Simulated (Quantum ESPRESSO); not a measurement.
```
CELL_PARAMETERS angstrom
      2.56910    -1.59194     0.00000
      2.56910     1.59194     0.00000
     -0.56492     0.00000     6.63070
ATOMIC_POSITIONS crystal
  F  0.59832 0.91782 0.62058
  F  0.40417 0.08467 0.40204
  F  0.08467 0.40417 0.90204
  F  0.91533 0.59583 0.09796
```

Method of the run: LDA (PZ), GBRV 1.5 ultrasoft (LDA) pseudopotentials (plane waves; Quantum ESPRESSO).

The set-up and first iterations of a Quantum ESPRESSO log for F2 (P1, 4 atoms in the cell):

```
     G-vector sticks info
     --------------------
     sticks:   dense  smooth     PW     G-vecs:    dense   smooth      PW
     Sum         461     375    121                17463    12505    2367

     bravais-lattice index     =            0
     lattice parameter (alat)  =       5.7114  a.u.
     unit-cell volume          =     366.0119 (a.u.)^3
     number of atoms/cell      =            4
     number of atomic types    =            1
     number of electrons       =        28.00
     number of Kohn-Sham states=           18
     kinetic-energy cutoff     =      40.0000  Ry
     charge density cutoff     =     200.0000  Ry
     scf convergence threshold =      1.0E-09
     mixing beta               =       0.7000
     number of iterations used =            8  plain     mixing
     energy convergence thresh.=      1.0E-04
     force convergence thresh. =      3.9E-05
     Exchange-correlation=  SLA  PZ   NOGX NOGC
   [... lines left out ...]
               b(3) = ( -0.000000  0.000000  0.455811 )

     ./f_lda_v1.4.uspp.F.UPF
     Pseudo is Ultrasoft, Zval =  7.0
     Using radial grid of  799 points,  4 beta functions with:
     Q(r) pseudized with  8 coefficients,  rinner =    0.950   0.950   0.950

     atomic species   valence    mass     pseudopotential
     F                 7.00    18.99840     F ( 1.00)

     No symmetry found

   Cartesian axes

     site n.     atom                  positions (alat units)
         1        F      tau(   1) = (   1.1727724   0.1682886   1.3614892  )
         2        F      tau(   2) = (   0.3403844  -0.1682886   0.8820319  )
         3        F      tau(   3) = (   0.2469272   0.1682886   1.9789774  )
         4        F      tau(   4) = (   1.2662299  -0.1682886   0.2149136  )

     number of k points=    50  Fermi-Dirac smearing, width (Ry)=  0.0007
                       cart. coord. in units 2pi/alat
        k(    1) = (   0.0000000   0.0000000   0.0000000), wk =   0.0204082
        k(    2) = (   0.0000000   0.0000000  -0.2279056), wk =   0.0204082
        k(    3) = (   0.0840301   0.1356089   0.0071592), wk =   0.0408163
   [... 47 lines left out ...]

     Dense  grid:    17463 G-vectors     FFT dimensions: (  25,  25,  60)

     Smooth grid:    12505 G-vectors     FFT dimensions: (  24,  24,  54)

     Initial potential from superposition of free atoms
     Self-consistent Calculation

     iteration #  1     ecut=    40.00 Ry     beta= 0.70

     Threshold (ethr) on eigenvalues was too large:
     Diagonalizing with lowered threshold

     total energy              =    -193.50788208 Ry
     estimated scf accuracy    <       0.24853275 Ry

     iteration #  2     ecut=    40.00 Ry     beta= 0.70

     total energy              =    -193.51967939 Ry
     estimated scf accuracy    <       0.01450480 Ry

     iteration #  3     ecut=    40.00 Ry     beta= 0.70

     total energy              =    -193.51658819 Ry
     estimated scf accuracy    <       0.01517973 Ry
```

Task: Will this run converge, and how will it end?

Result: The relaxation ended unconverged, though only just. BFGS gave up after 36 SCF cycles with a gradient error of 4.9E-05 Ry/bohr, slightly above the very tight force threshold of 3.9E-05 Ry/bohr. The energy criterion was met. The last geometry is thus nearly relaxed, but misses the force threshold that was set, and "End of BFGS Geometry Optimization" and "JOB DONE" don't mean that it was reached. The log goes on:

```
   [... 5 blocks of this kind left out ...]

     iteration #  9     ecut=    40.00 Ry     beta= 0.70

     total energy              =    -193.52153549 Ry
     estimated scf accuracy    <          8.3E-09 Ry

     iteration # 10     ecut=    40.00 Ry     beta= 0.70
     End of self-consistent calculation

     the Fermi energy is    -2.4803 ev

!    total energy              =    -193.52153550 Ry
     estimated scf accuracy    <          2.2E-10 Ry
     smearing contrib. (-TS)   =       0.00000000 Ry
     internal energy E=F+TS    =    -193.52153550 Ry

     convergence has been achieved in  10 iterations

     Forces acting on atoms (cartesian axes, Ry/au):

     atom    1 type  1   force =     0.00345633    0.04380602   -0.11615807
     atom    2 type  1   force =    -0.00372685   -0.04445966    0.11567267
     atom    3 type  1   force =    -0.00000854    0.01087418    0.01601475
     atom    4 type  1   force =     0.00027907   -0.01022054   -0.01552935

     Total force =     0.177524     Total SCF correction =     0.000053

     BFGS Geometry Optimization
     Energy error            =      3.2E-02 Ry
     Gradient error          =      1.2E-01 Ry/Bohr

     number of scf cycles    =   1
   [... lines left out ...]
     the Fermi energy is    -2.5495 ev
!    total energy              =    -193.54400447 Ry
     Total force =     0.000094     Total SCF correction =     0.000002
   [... lines left out ...]

     End of BFGS Geometry Optimization

     Final energy             =    -193.5440044745 Ry

     File ./out/run.bfgs deleted, as requested
Begin final coordinates

ATOMIC_POSITIONS (crystal)
F                0.5858043244        0.9205223833        0.6039850660
F                0.4146350472        0.0796059485        0.4079970073
F                0.0804782067        0.4157872418        0.9073041686
F                0.9215694217        0.5865714264        0.1033357582
End final coordinates

   JOB DONE.
```

The starting cell comes from a database of computed structures (which also holds hypothetical and non-ambient phases and stackings), without a prior relaxation at this level. Its lattice was rescaled by up to half a per cent. For this run, on top of that: one atom moved by 0.15 angstrom.

The run was DFT, LDA (PZ), plane waves, GBRV 1.5 ultrasoft (LDA) pseudopotentials. Main settings of its input:

- ecutwfc: 40 Ry
- ecutrho: 200 Ry
- occupations: smearing
- smearing: fermi-dirac
- degauss: 0.000734986 Ry
- potentials: {F: f_lda_v1.4.uspp.F.UPF}
- K_POINTS: automatic 7 7 2 0 0 0
- forc_conv_thr: 3.9e-05 Ry/bohr
- conv_thr: 1e-09 Ry
